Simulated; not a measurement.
Start of a relaxation of (AlP)4/(MgS)4 wurtzite (10-10) superlattice on AlP (AlP and MgS held in this type, which need not be the stable form):

```xyz
32
Lattice="3.8880 0.0000 0.0000 0.0000 6.3820 0.0000 0.0000 0.0000 27.6780" Properties=species:S:1:pos:R:3 pbc="T T T"
Al     0.0000     0.0000     0.0000
P      0.0000     2.3996     0.0000
Al     1.9440     3.1910     1.1222
P      1.9440     5.5906     1.1222
Al     1.9440     0.0000     3.3667
P      1.9440     2.3996     3.3667
Al     0.0000     3.1910     4.4889
P      0.0000     5.5906     4.4889
Al     0.0000     0.0000     6.7334
P      0.0000     2.3996     6.7334
Al     1.9440     3.1910     7.8556
P      1.9440     5.5906     7.8556
Al     1.9440     0.0000    10.1001
P      1.9440     2.3996    10.1001
Al     0.0000     3.1910    11.2223
P      0.0000     5.5906    11.2223
Mg     0.0000     0.0000    13.5288
S      0.0000     2.3996    13.5288
Mg     1.9440     3.1910    14.7131
S      1.9440     5.5906    14.7131
Mg     1.9440     0.0000    17.0816
S      1.9440     2.3996    17.0816
Mg     0.0000     3.1910    18.2659
S      0.0000     5.5906    18.2659
Mg     0.0000     0.0000    20.6344
S      0.0000     2.3996    20.6344
Mg     1.9440     3.1910    21.8187
S      1.9440     5.5906    21.8187
Mg     1.9440     0.0000    24.1872
S      1.9440     2.3996    24.1872
Mg     0.0000     3.1910    25.3715
S      0.0000     5.5906    25.3715
```

Level of theory: PBE (plane waves to 420 eV, PAW). Spin–orbit coupling is left out. Its k-point mesh 6×4×1, Fermi–Dirac width 0.01 eV.

Held fixed: cell quantities a, b, angles; free forces relaxed under 0.02 eV/Å.

**Question.** What does it relax into, and how much energy is released?

**Answer.** The energy falls by 0.383 eV, and the end has space group Pmc2_1, which the start had and the run cannot lower.

```xyz
32
Lattice="3.8880 0.0000 0.0000 0.0000 6.3820 0.0000 0.0000 0.0000 27.9345" Properties=species:S:1:pos:R:3 pbc="T T T"
Al     0.0000    -0.0248     0.0923
P      0.0000     2.3250     0.0824
Al     1.9440     3.0746     1.2040
P      1.9440     5.4789     1.1397
Al     1.9440    -0.0901     3.3960
P      1.9440     2.2995     3.4536
Al     0.0000     3.0956     4.5667
P      0.0000     5.4885     4.5132
Al     0.0000    -0.0954     6.7596
P      0.0000     2.2975     6.8131
Al     1.9440     3.1009     7.9303
P      1.9440     5.4905     7.8727
Al     1.9440    -0.1163    10.1223
P      1.9440     2.2879    10.1866
Al     0.0000     3.1662    11.2340
P      0.0000     5.5160    11.2439
Mg     0.0000     0.0060    13.5912
S      0.0000     2.4908    13.4910
Mg     1.9440     3.2804    14.7756
S      1.9440     5.7134    14.9168
Mg     1.9440     0.0764    17.2446
S      1.9440     2.5255    17.1186
Mg     0.0000     3.2691    18.4005
S      0.0000     5.7163    18.5184
Mg     0.0000     0.0781    20.8603
S      0.0000     2.5253    20.7424
Mg     1.9440     3.2674    22.0161
S      1.9440     5.7165    22.1422
Mg     1.9440     0.0894    24.4852
S      1.9440     2.5224    24.3440
Mg     0.0000     3.1969    25.6696
S      0.0000     5.6817    25.7698
```
